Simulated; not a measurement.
These are PBE (plane waves to 420 eV, PAW) values and carry that method's errors.

Host crystal: wurtzite GaN, with a band gap (PBE, scalar-relativistic without spin-orbit coupling).

Plane-averaged electrostatic potential energy along the normal, in eV from the highest filled level, for Si on the (0001) surface of wurtzite GaN (2x2 Ga adatom at T4; a constructed slab, bottom: 3 H on 4 bottom sites), one in a cell of 36 Å², started at the site 'hollow Ga-Ga-Ga':

```csv
z (Å),V (eV)
5.28,2.81
5.57,2.81
5.87,2.81
6.16,2.81
6.45,2.81
6.75,2.81
7.04,2.81
7.33,2.81
7.63,2.80
7.92,2.79
8.21,2.77
8.51,2.72
8.80,2.61
9.09,2.32
9.39,1.33
9.68,0.36
9.97,0.09
10.27,-4.42
10.56,-10.46
10.85,-12.23
11.15,-9.73
11.44,-7.35
11.73,-5.44
12.03,-2.16
12.32,0.49
12.61,-0.17
12.91,-5.16
13.20,-10.72
13.49,-11.66
13.79,-8.93
14.08,-6.95
14.37,-5.01
14.67,-1.67
14.96,0.77
15.25,-0.27
15.55,-5.48
15.84,-10.79
16.13,-11.32
16.43,-8.55
16.72,-6.76
17.01,-4.75
17.31,-1.38
17.60,0.90
17.89,-0.39
18.19,-5.75
18.48,-10.82
18.77,-11.08
19.07,-8.29
19.36,-6.57
19.65,-4.53
19.95,-1.24
20.24,0.80
20.53,-0.87
20.83,-5.75
21.12,-9.68
21.41,-10.01
21.71,-7.58
22.00,-5.75
22.29,-3.98
22.59,-1.66
22.88,0.71
23.17,1.16
23.47,-0.20
23.76,-1.77
24.05,-2.14
24.35,-1.14
24.64,0.63
24.93,2.24
25.23,3.51
25.52,4.14
25.81,4.44
26.11,4.58
26.40,4.65
26.69,4.68
26.99,4.70
27.28,4.71
27.57,4.71
27.87,4.71
28.16,4.72
28.45,4.72
28.75,4.72
```

Model: 45-atom slab, 13.9 Å thick at the start with caps and adatoms under the adsorbate (thin: gaps and levels are the slab's own), 4x4x1 mesh, Fermi-Dirac 0.01 eV, dipole correction, 23 atoms held, the rest relaxed; symmetry of the start imposed; spin-polarised, no spin-orbit, no U, no dispersion correction. The starting moment vanished. At the end it is bonded to 3 Ga. In PBE it is, or lies within 0.03 eV of, the lowest of the starts that converged.

**Question.** The surface cell has an area of 35.88 Å². What dipole along the normal does the step between the two vacuum levels imply?

**Answer.** the top vacuum level lies 1.91 eV above the bottom one; p = −ε₀ A ΔV (ε₀ = 0.005526 e/(V·Å)) gives -0.38 e·Å a cell.
